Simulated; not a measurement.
Consider a periodic stack without vacuum, ScSi (0 1 0) on germanium (1 1 1) (film strained to the substrate, started from cuts of the bulks and a machine-learned relaxation; slabs Ge16 and Sc8Si8, which can lie off the formulas): substrate slab Ge16, film Sc8Si8, surface cells [[-1, 2], [-1, 0]] and [[0, 2], [-1, 0]], film strained by -3.8 and +1.9 %, outermost planes Ge/Ge and Sc/Sc as cut, which need not be the usual terminations and can put a slab off its formula. Its start:

```
CELL_PARAMETERS angstrom
      7.05453     0.00000    -0.01604
      0.00000     4.07294     0.00000
      1.71024    -2.03647    23.28344
ATOMIC_POSITIONS crystal
  Ge 0.43396 0.73288 0.08705
  Ge 0.93396 0.10417 0.08705
  Ge 0.76833 0.56453 0.04988
  Ge 0.26833 0.23534 0.04988
  Ge 0.06571 0.74009 0.23211
  Ge 0.56571 0.24202 0.23211
  Ge 0.40792 0.72553 0.19546
  Ge 0.90792 0.21992 0.19546
  Ge 0.69800 0.81371 0.37555
  Ge 0.19800 0.31184 0.37555
  Ge 0.03960 0.79405 0.33969
  Ge 0.53960 0.29564 0.33969
  Ge 0.34092 0.88459 0.52270
  Ge 0.84092 0.38810 0.52270
  Ge 0.68146 0.86604 0.48314
  Ge 0.18146 0.36710 0.48314
  Sc 0.31329 0.23953 0.73238
  Sc 0.81329 0.24285 0.73238
  Sc 0.04469 0.78762 0.82612
  Sc 0.54469 0.78849 0.82612
  Si 0.28925 0.29902 0.85114
  Si 0.78925 0.30212 0.85114
  Si 0.06880 0.72935 0.70813
  Si 0.56880 0.72878 0.70813
  Sc 0.26827 0.83324 0.95046
  Sc 0.76827 0.86722 0.95046
  Sc 0.09046 0.18855 0.60872
  Sc 0.59046 0.17017 0.60872
  Si 0.33497 0.68808 0.63976
  Si 0.83497 0.70168 0.63976
  Si 0.02407 0.33358 0.91886
  Si 0.52407 0.33528 0.91886
```

The start was prepared with a machine-learned potential, and the result is one local minimum, with the in-plane cell held and forces under 0.04 eV/Å; the film can end far from its bulk form.

Calculation: PBE (plane waves to 420 eV, PAW). No spin–orbit coupling; the runs are not spin-polarised; PBE gaps are too small against experiment. Its k-point mesh 5×8×1, Fermi–Dirac width 0.05 eV.

Task: Predict the relaxed interface.

Result: 
| Property | Value |
|---|---|
| period | 23.30 Å |
| heights between the nearest atoms of the two slabs at the two interfaces | 2.19 and 2.18 Å |
| Ge–Sc contacts across the interfaces within 1.22 times the sum of covalent radii | 12, mean 3.09 Å |
